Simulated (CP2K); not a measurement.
## Short convergence ladders for LaPt₃ (P4mm, 4 atoms in the cell)

```
LaPt3
1.0
    4.19336     0.00000     0.00000
    0.00000     4.19336     0.00000
    0.00000     0.00000     4.19336
La Pt
1 3
Direct
  0.00000   0.00000   0.01192
  0.00000   0.50000   0.50000
  0.50000   0.00000   0.50000
  0.50000   0.50000   0.00000
```

Base method: LDA (Pade form), GPW, DZVP-MOLOPT-SR-GTH basis, GTH-PADE potentials (GTH_POTENTIALS) (CP2K).

Base settings: CUTOFF = 500 Ry; REL_CUTOFF = 40 Ry; SMEAR/METHOD = GAUSSIAN; SIGMA = 0.1 eV; KPOINTS/SCHEME = MONKHORST-PACK 4 4 4; GAMMA_CENTERED = T; XC_FUNCTIONAL = PADE; La/BASIS_SET = DZVP-MOLOPT-SR-GTH-q11; La/POTENTIAL = GTH-PADE-q11; Pt/BASIS_SET = DZVP-MOLOPT-SR-GTH-q18.

**The k-point mesh**

Moved along: GAMMA_CENTERED.

The second cell is the first with its lattice scaled by 0.98.

Only quantities that move along the ladder and can be compared are tabulated.

| KPOINTS/SCHEME | free energy less the last step's (meV/atom) | energy of the compressed cell less the first (meV/atom) | pressure (GPa) | largest difference of a force vector from the last step's (eV/Å) |
|---|---|---|---|---|
| MONKHORST-PACK 2 2 2 | 102.94 | -129.59 | -23.10 | 0.129 |
| MONKHORST-PACK 4 4 4 | 14.47 | -154.70 | -26.49 | 0.021 |
| MONKHORST-PACK 5 5 5 | -10.38 | -156.19 | -26.72 | 0.014 |
| MONKHORST-PACK 6 6 6 | -8.87 | -159.30 | -27.14 | 0.018 |
| MONKHORST-PACK 8 8 8 | 0.00 | -156.25 | -26.67 | 0.000 |

Coarsest KPOINTS/SCHEME that holds the forces within 0.01 eV/Å: not settled: the last two steps still differ by 0.018 eV/Å, over half the tolerance, so the ladder does not show it.

Coarsest KPOINTS/SCHEME that holds the energy of the compressed cell less the first within 2 meV/atom: not settled: the last two steps still differ by 3.0 meV/atom, over half the tolerance, so the ladder does not show it.

Coarsest KPOINTS/SCHEME that holds the free energy within 5 meV/atom: not settled: the last two steps still differ by 8.9 meV/atom, over half the tolerance, so the ladder does not show it.

**The k-point mesh at a smearing width of 0.02 eV**

In this ladder: SIGMA = 0.02 eV. Moved along: GAMMA_CENTERED.

Only quantities that move along the ladder and can be compared are tabulated.

```tsv
KPOINTS/SCHEME	free energy less the last step's (meV/atom)	pressure (GPa)	largest difference of a force vector from the last step's (eV/Å)
MONKHORST-PACK 3 3 3	-30.46	-26.59	0.041
MONKHORST-PACK 4 4 4	7.85	-26.49	0.025
MONKHORST-PACK 5 5 5	-16.04	-26.76	0.019
MONKHORST-PACK 7 7 7	0.00	-26.81	0.000
```

Coarsest KPOINTS/SCHEME that holds the free energy within 5 meV/atom: not settled: the last two steps still differ by 16 meV/atom, over half the tolerance, so the ladder does not show it.

Coarsest KPOINTS/SCHEME that holds the forces within 0.01 eV/Å: not settled: the last two steps still differ by 0.019 eV/Å, over half the tolerance, so the ladder does not show it.

Coarsest KPOINTS/SCHEME that holds the pressure within 0.2 GPa of the last step, with all finer ones of this ladder: MONKHORST-PACK 5 5 5; the step before is off by 0.32 GPa. This does not show convergence, since the ladder skips 6 6 6: at a width of 0.1 eV, the pressure still moves from -27.14 GPa at 6 6 6 to -26.67 GPa at 8 8 8.

**The k-point mesh at a smearing width of 0.3 eV**

In this ladder: SIGMA = 0.3 eV. Moved along: GAMMA_CENTERED.

Only quantities that move along the ladder and can be compared are tabulated.

| KPOINTS/SCHEME | free energy less the last step's (meV/atom) | pressure (GPa) | largest difference of a force vector from the last step's (eV/Å) |
|---|---|---|---|
| MONKHORST-PACK 3 3 3 | -26.09 | -26.56 | 0.048 |
| MONKHORST-PACK 4 4 4 | 11.38 | -26.41 | 0.020 |
| MONKHORST-PACK 5 5 5 | -10.54 | -26.60 | 0.006 |
| MONKHORST-PACK 7 7 7 | 0.00 | -26.65 | 0.000 |

Coarsest KPOINTS/SCHEME that holds the pressure within 0.2 GPa of the last step, with all finer ones of this ladder: MONKHORST-PACK 5 5 5; the step before is off by 0.24 GPa. This ladder skips 6 6 6 too, so it does not show that the pressure is converged.

Coarsest KPOINTS/SCHEME that holds the forces within 0.01 eV/Å: not settled: the last two steps still differ by 0.006 eV/Å, over half the tolerance, so the ladder does not show it.

Coarsest KPOINTS/SCHEME that holds the free energy within 5 meV/atom: not settled: the last two steps still differ by 11 meV/atom, over half the tolerance, so the ladder does not show it.

On the base run: the starting cell comes from a database of computed structures (which also holds hypothetical and non-ambient phases and stackings), without a prior relaxation at this level. Its lattice was rescaled by up to half a per cent. One atom was moved a little off its site on purpose. Spin polarisation is off. Values carry the incompleteness of an atom-centred basis. In the base run, with a pressure of about -26 GPa the cell is away from its equilibrium volume at this level. Without a gap this mesh is coarse (it stands for a supercell whose shortest vector is 17 Å).
